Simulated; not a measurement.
Take Zr₂Fe (space group I4/mcm, No. 140; a = 6.180 Å, c = 5.644 Å; non-magnetic) as the base.

The values are results of DFT with PBEsol, PAW potentials and a 420 eV plane-wave cutoff, spin-orbit coupling left out, not measurements.

Base values:

```
Property                         Value
-----------------------------  -------
Band gap                          zero
Shortest interatomic distance  2.674 Å
```

It is then changed as follows: the run starts spin-polarised, with antiparallel Fe moments, in a 12-atom cell (cell doubled with q = (1/2, 1/2, 1/2) in the reciprocal basis of the base), and the cell is relaxed again.

Starting cell:

```xyz
12
Lattice="0.0000 0.0000 -5.6440 -6.1800 0.0000 0.0000 0.0000 6.1800 0.0000" Properties=species:S:1:pos:R:3 pbc="T T T"
Zr    -5.0727     4.1973     0.0000
Zr    -1.9827     1.1073    -2.8220
Zr    -4.1973     5.0727    -2.8220
Zr    -1.1073     1.9827    -5.6440
Zr    -4.1973     1.1073     0.0000
Zr    -1.1073     4.1973    -2.8220
Zr    -5.0727     1.9827    -2.8220
Zr    -1.9827     5.0727    -5.6440
Fe    -6.1800     6.1800    -4.2330
Fe    -3.0900     3.0900    -1.4110
Fe    -6.1800     6.1800    -1.4110
Fe    -3.0900     3.0900    -4.2330
```

### Question
Estimate the effect on the energy relative to the base.

### Answer
The energy is the same to within 0.01 eV: the starting moments vanish, and the cell returns to the non-magnetic base state. The band gap remains zero, and the shortest interatomic distance remains 2.674 Å.

Whether these cells are dynamically stable was not tested. The relaxations of both the 12-atom cell and the base started spin-polarised and ended non-magnetic. The final runs are not spin-polarised.
